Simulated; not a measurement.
Electronic density of states of amorphous Hf17O36C, density 8.84 g/cm³, on a 2×2×2 Γ-centred mesh with a Gaussian width of 0.1 eV; energies count from the Fermi level, whose place inside the gap is arbitrary. Cell and mesh are small, so fine structure isn't converged. Method: PBE, scalar-relativistic without spin-orbit coupling (plane waves to 420 eV, PAW). Sampling: a 2×2×2 Γ-centred mesh; Fermi-Dirac width 0.02 eV; no spin polarisation. At PBE the levels at the filled edge of the gap are localised (band-tail or defect states).

Preparation: random packing, a CHGNet melt and quench, and a DFT relaxation. O atoms were pushed apart under 1.9 Å during the dynamics, to hinder bonds among them. The hot cell started wider than the set density and was brought back towards it in steps. It is the lowest in DFT energy of 2 quenches. It is a model cell: composition and starting density were chosen by hand, and all elements were melted together. No dispersion term was used. Its density started from a set value of 8.63 and ended at 8.84 g/cm³. Cooling (nominally 300 K/ps over its main leg) ran many orders faster than in experiment, which tends to leave more defects and strain. Values belong to this one cell and scatter from quench to quench. The volume was free in the relaxation, at fixed shape. Stress components on the final sampling reach 2.2 GPa. Cycles of charging lowered its energy after that relaxation.

| E - EF (eV) | states/(eV atom) |
|---|---|
| -12.00 | 2.17 |
| -11.90 | 0.69 |
| -11.80 | 0.06 |
| -11.70 | 0.00 |
| -11.60 | 0.00 |
| -11.50 | 0.00 |
| -11.40 | 0.00 |
| -11.30 | 0.00 |
| -11.20 | 0.01 |
| -11.10 | 0.09 |
| -11.00 | 0.19 |
| -10.90 | 0.07 |
| -10.80 | 0.00 |
| -10.70 | 0.00 |
| -10.60 | 0.00 |
| -10.50 | 0.00 |
| -10.40 | 0.00 |
| -10.30 | 0.00 |
| -10.20 | 0.00 |
| -10.10 | 0.00 |
| -10.00 | 0.02 |
| -9.90 | 0.15 |
| -9.80 | 0.16 |
| -9.70 | 0.03 |
| -9.60 | 0.00 |
| -9.50 | 0.00 |
| -9.40 | 0.01 |
| -9.30 | 0.08 |
| -9.20 | 0.19 |
| -9.10 | 0.09 |
| -9.00 | 0.02 |
| -8.90 | 0.12 |
| -8.80 | 0.18 |
| -8.70 | 0.05 |
| -8.60 | 0.00 |
| -8.50 | 0.00 |
| -8.40 | 0.00 |
| -8.30 | 0.00 |
| -8.20 | 0.00 |
| -8.10 | 0.00 |
| -8.00 | 0.00 |
| -7.90 | 0.00 |
| -7.80 | 0.00 |
| -7.70 | 0.00 |
| -7.60 | 0.00 |
| -7.50 | 0.00 |
| -7.40 | 0.00 |
| -7.30 | 0.00 |
| -7.20 | 0.01 |
| -7.10 | 0.07 |
| -7.00 | 0.24 |
| -6.90 | 0.40 |
| -6.80 | 0.48 |
| -6.70 | 0.52 |
| -6.60 | 0.55 |
| -6.50 | 0.55 |
| -6.40 | 0.61 |
| -6.30 | 0.70 |
| -6.20 | 0.75 |
| -6.10 | 0.75 |
| -6.00 | 0.82 |
| -5.90 | 0.85 |
| -5.80 | 0.73 |
| -5.70 | 0.75 |
| -5.60 | 0.80 |
| -5.50 | 0.79 |
| -5.40 | 0.81 |
| -5.30 | 0.79 |
| -5.20 | 0.80 |
| -5.10 | 0.79 |
| -5.00 | 0.79 |
| -4.90 | 0.82 |
| -4.80 | 0.82 |
| -4.70 | 0.75 |
| -4.60 | 0.77 |
| -4.50 | 0.81 |
| -4.40 | 0.77 |
| -4.30 | 0.85 |
| -4.20 | 0.89 |
| -4.10 | 0.81 |
| -4.00 | 0.84 |
| -3.90 | 0.90 |
| -3.80 | 0.90 |
| -3.70 | 0.89 |
| -3.60 | 0.90 |
| -3.50 | 0.89 |
| -3.40 | 0.83 |
| -3.30 | 0.86 |
| -3.20 | 0.89 |
| -3.10 | 0.89 |
| -3.00 | 0.96 |
| -2.90 | 0.89 |
| -2.80 | 0.92 |
| -2.70 | 0.91 |
| -2.60 | 0.81 |
| -2.50 | 0.73 |
| -2.40 | 0.69 |
| -2.30 | 0.67 |
| -2.20 | 0.58 |
| -2.10 | 0.46 |
| -2.00 | 0.34 |
| -1.90 | 0.11 |
| -1.80 | 0.01 |
| -1.70 | 0.00 |
| -1.60 | 0.00 |
| -1.50 | 0.00 |
| -1.40 | 0.00 |
| -1.30 | 0.00 |
| -1.20 | 0.00 |
| -1.10 | 0.00 |
| -1.00 | 0.00 |
| -0.90 | 0.00 |
| -0.80 | 0.00 |
| -0.70 | 0.00 |
| -0.60 | 0.00 |
| -0.50 | 0.00 |
| -0.40 | 0.00 |
| -0.30 | 0.00 |
| -0.20 | 0.00 |
| -0.10 | 0.00 |
| 0.00 | 0.00 |
| 0.10 | 0.00 |
| 0.20 | 0.00 |
| 0.30 | 0.00 |
| 0.40 | 0.00 |
| 0.50 | 0.00 |
| 0.60 | 0.00 |
| 0.70 | 0.00 |
| 0.80 | 0.00 |
| 0.90 | 0.00 |
| 1.00 | 0.00 |
| 1.10 | 0.00 |
| 1.20 | 0.00 |
| 1.30 | 0.00 |
| 1.40 | 0.00 |
| 1.50 | 0.00 |
| 1.60 | 0.00 |
| 1.70 | 0.00 |
| 1.80 | 0.01 |
| 1.90 | 0.08 |
| 2.00 | 0.18 |
| 2.10 | 0.18 |
| 2.20 | 0.23 |
| 2.30 | 0.32 |
| 2.40 | 0.40 |
| 2.50 | 0.42 |
| 2.60 | 0.52 |
| 2.70 | 0.51 |
| 2.80 | 0.52 |
| 2.90 | 0.58 |
| 3.00 | 0.57 |
| 3.10 | 0.61 |
| 3.20 | 0.62 |
| 3.30 | 0.59 |
| 3.40 | 0.73 |
| 3.50 | 0.73 |
| 3.60 | 0.76 |
| 3.70 | 0.79 |
| 3.80 | 0.72 |
| 3.90 | 0.69 |
| 4.00 | 0.68 |
| 4.10 | 0.69 |
| 4.20 | 0.69 |
| 4.30 | 0.67 |
| 4.40 | 0.70 |
| 4.50 | 0.72 |
| 4.60 | 0.67 |
| 4.70 | 0.65 |
| 4.80 | 0.61 |
| 4.90 | 0.67 |

The level gap on this mesh is 3.88 eV; the broadening fills part of it in the curve.
